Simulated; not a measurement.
```
CELL_PARAMETERS angstrom
      4.05122     0.00000     0.00000
      0.00000     4.05122     0.00000
      0.00000     0.00000    45.82913
ATOMIC_POSITIONS crystal
  Al 0.00000 0.00000 0.99995
  As 0.50000 0.00000 0.03119
  Al 0.50000 0.50000 0.06244
  As 0.00000 0.50000 0.09369
  Al 0.00000 0.00000 0.12493
  As 0.50000 0.00000 0.15617
  Al 0.50000 0.50000 0.18742
  As 0.00000 0.50000 0.21866
  Al 0.00000 0.00000 0.24990
  As 0.50000 0.00000 0.28114
  Al 0.50000 0.50000 0.31238
  As 0.00000 0.50000 0.34362
  Al 0.00000 0.00000 0.37486
  As 0.50000 0.00000 0.40610
  Al 0.50000 0.50000 0.43734
  As 0.00000 0.50000 0.46858
  Al 0.00000 0.00000 0.49982
  As 0.50000 0.00000 0.53106
  Al 0.50000 0.50000 0.56230
  As 0.00000 0.50000 0.59354
  Al 0.00000 0.00000 0.62478
  As 0.50000 0.00000 0.65602
  Al 0.50000 0.50000 0.68726
  As 0.00000 0.50000 0.71850
  Al 0.00000 0.00000 0.74974
  As 0.50000 0.00000 0.78098
  Al 0.50000 0.50000 0.81223
  As 0.00000 0.50000 0.84348
  Al 0.00000 0.00000 0.87472
  As 0.50000 0.00000 0.90583
  Ga 0.50000 0.50000 0.93734
  As 0.00000 0.50000 0.96884
```

Calculation: PBE (plane waves to 420 eV, PAW). Spin–orbit coupling is left out; PBE gaps are too small against experiment. Its k-point mesh 8×8×1, Fermi–Dirac width 0.01 eV.

Problem. This cell holds two materials in layers. Name them, and give its gap.

Solution. A (001) superlattice of 15 double layers of AlAs and 1 of GaAs (both in the zinc blende type), in-plane lattice that of AlAs; the cell holds Al15As16Ga1.
- PBE gap of the superlattice over the mesh and listed points off it = 1.47 eV
